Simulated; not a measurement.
Consider this model of liquid or glassy (it is in mid-quench) Ge12Sb12S36. The frame is taken from the quench, at a set temperature of 942 K (mean kinetic temperature of the ramp that ends there 1016 K), run with the CHGNet potential and a short-range wall. The volume is set by the preparation, not predicted. It is a model cell: composition and starting density were chosen by hand, and all elements were melted together. Levels lie close to the Fermi energy in this frame, and no moments were tried. The stretch lasted under a few ps.

```
GeS3Sb
1.0
   11.90219     0.00000     0.00000
    0.00000    11.90219     0.00000
    0.00000     0.00000    11.90219
Ge Sb S
12 12 36
Direct
  0.20067   0.05716   0.07561
  0.45094   0.11776   0.07581
  0.13768   0.61359   0.22330
  0.11841   0.31605   0.83809
  0.55423   0.53824   0.15746
  0.62810   0.52995   0.51301
  0.34185   0.49176   0.33490
  0.47295   0.75893   0.94323
  0.00461   0.46556   0.47893
  0.86636   0.74300   0.57449
  0.03191   0.22127   0.39452
  0.28297   0.67808   0.47297
  0.34730   0.20746   0.59046
  0.69975   0.93129   0.11681
  0.95584   0.07293   0.69249
  0.59055   0.25209   0.70150
  0.80689   0.12136   0.21673
  0.89286   0.46891   0.09974
  0.51816   0.96767   0.76811
  0.26448   0.49413   0.97648
  0.81194   0.74542   0.23889
  0.10303   0.82579   0.75295
  0.54768   0.87163   0.48241
  0.73287   0.44468   0.87397
  0.50605   0.12712   0.90742
  0.30706   0.17952   0.17216
  0.13479   0.32473   0.55807
  0.16725   0.13142   0.75515
  0.91234   0.90293   0.84028
  0.17314   0.43576   0.26361
  0.76636   0.90385   0.58590
  0.83754   0.24570   0.94870
  0.49191   0.39739   0.25931
  0.34633   0.95083   0.11044
  0.04983   0.93484   0.58767
  0.50681   0.49968   0.97006
  0.32170   0.73650   0.82183
  0.90200   0.54449   0.89812
  0.41008   0.62965   0.23380
  0.56248   0.46790   0.68874
  0.27537   0.06976   0.43352
  0.87816   0.53951   0.60474
  0.69648   0.25415   0.03130
  0.23068   0.98901   0.86664
  0.91265   0.05548   0.37354
  0.05217   0.34832   0.01782
  0.62877   0.82001   0.86301
  0.33419   0.50315   0.50969
  0.14567   0.66892   0.60963
  0.12662   0.65961   0.05371
  0.57364   0.70455   0.60793
  0.71890   0.60604   0.06006
  0.02722   0.05016   0.09969
  0.34590   0.98672   0.55851
  0.95656   0.74880   0.38450
  0.24671   0.42708   0.76434
  0.58598   0.07729   0.22702
  0.59088   0.81934   0.28599
  0.55809   0.20804   0.50356
  0.89839   0.36122   0.34191
```

The numbers are results of PBE-D3(BJ), scalar-relativistic without spin-orbit coupling (plane waves to 420 eV, PAW), not measurements. Sampling: one k-point at (1/4, 1/4, 1/4); Fermi-Dirac width 0.1 eV; no spin polarisation. One k-point is coarse where levels lie close to the Fermi energy, as here: forces can move by some tenths of an eV/Å on a denser mesh.

**Question.** What static pressure (without the ions' kinetic part) does the frame have on this sampling and cutoff?

**Answer.** 0.03 GPa

**Question.** Give the DFT forces beside those of the CHGNet potential, and the mean absolute difference of the components.

**Answer.** 
```csv
atom,Fx,Fy,Fz,Fx CHGNet,Fy CHGNet,Fz CHGNet
Ge1,-0.62,-0.15,-0.47,-0.08,-0.01,-0.84
Ge2,0.08,-1.75,2.59,0.07,-1.04,1.89
Ge3,-0.06,1.65,2.07,-0.30,0.45,1.17
Ge4,-1.27,-0.16,-0.69,-0.19,0.03,0.03
Ge5,-0.25,-0.06,-1.77,0.41,-0.37,-1.15
Ge6,-0.08,0.42,0.57,-0.06,0.48,0.49
Ge7,0.70,-1.41,-2.38,0.28,-1.28,-1.76
Ge8,-1.70,-0.93,0.78,-1.12,-0.40,-0.01
Ge9,0.51,0.68,-0.16,0.11,-0.24,0.06
Ge10,1.11,0.19,-0.52,0.29,0.01,-0.50
Ge11,0.47,-0.40,-0.65,-0.06,0.04,0.12
Ge12,-0.79,2.13,0.42,-0.56,1.22,0.41
Sb13,0.88,-0.43,-0.76,0.54,-0.04,-0.38
Sb14,-0.03,-0.03,-0.23,-0.36,-0.18,-0.05
Sb15,-1.02,-0.70,1.41,-0.63,-0.68,1.18
Sb16,0.30,0.26,-0.54,-0.01,0.18,-0.46
Sb17,0.32,0.85,-0.25,0.45,0.63,-0.56
Sb18,0.31,0.51,-0.11,0.02,0.09,-0.06
Sb19,0.04,-0.63,0.06,-0.16,-0.41,-0.28
Sb20,0.31,0.54,-0.28,0.26,0.06,-0.47
Sb21,-0.03,-0.10,0.32,0.01,0.02,0.40
Sb22,0.02,-0.13,0.91,-0.43,0.01,0.80
Sb23,1.19,0.16,0.65,0.93,-0.04,0.36
Sb24,-0.63,-0.91,-0.09,-0.85,-0.54,0.19
S25,0.57,0.55,-1.42,0.35,0.48,-1.32
S26,-0.84,2.76,0.29,-0.36,1.49,0.31
S27,-1.27,-0.26,-0.07,-1.34,0.07,-0.83
S28,0.11,-1.11,1.01,0.11,-0.42,0.71
S29,0.41,1.12,-0.76,0.63,0.88,-0.95
S30,0.50,-1.60,-0.25,0.05,-0.46,-0.09
S31,-1.34,0.42,-0.28,-0.54,-0.12,-0.27
S32,1.04,-0.01,-1.46,0.31,0.21,-0.82
S33,0.66,-2.46,0.74,0.33,-0.66,0.25
S34,1.40,-2.06,-0.55,0.68,-1.05,-0.22
S35,0.90,-0.32,-1.05,0.28,-0.06,-0.92
S36,-0.97,0.35,0.29,-0.78,-0.03,0.36
S37,0.71,-0.10,0.45,1.17,-0.12,0.54
S38,0.79,0.98,0.12,0.78,0.28,0.11
S39,-0.94,3.00,-0.33,-0.33,1.69,-0.43
S40,0.05,-0.39,-0.03,0.28,-0.87,0.05
S41,-0.61,1.14,-1.29,-0.35,0.51,-0.56
S42,-1.23,-0.24,0.32,-0.33,0.05,-0.19
S43,-1.14,0.07,0.89,-0.51,0.29,0.57
S44,-0.22,1.37,-0.75,-0.36,0.91,-0.13
S45,-0.08,-0.11,0.85,0.22,0.12,0.37
S46,1.32,-0.39,0.20,0.98,-0.22,-0.08
S47,0.69,1.00,-0.58,0.40,0.24,-0.21
S48,0.68,-1.06,1.81,0.49,-0.60,1.95
S49,-0.01,-0.48,-0.57,-0.10,-0.25,-0.32
S50,0.28,-0.05,-2.07,0.20,-0.02,-1.30
S51,-0.15,-0.50,-0.77,0.03,0.09,-0.82
S52,-0.54,-0.23,1.03,-0.32,0.08,0.62
S53,-0.11,-0.14,-0.03,-0.96,-0.10,0.31
S54,0.19,-0.89,1.75,0.25,-0.61,0.85
S55,-0.58,-0.24,0.26,-0.32,-0.13,0.07
S56,0.30,0.61,1.21,0.20,0.29,1.09
S57,-0.68,0.40,-0.18,-0.18,0.09,-0.28
S58,0.94,-0.77,-0.39,0.49,-0.25,-0.02
S59,-0.67,0.17,0.36,-0.31,0.12,0.66
S60,0.05,-0.13,0.37,0.30,0.10,0.39
```
(forces in eV/Å)
Mean absolute difference 0.364 eV/Å against an r.m.s. DFT component of 0.90 eV/Å.
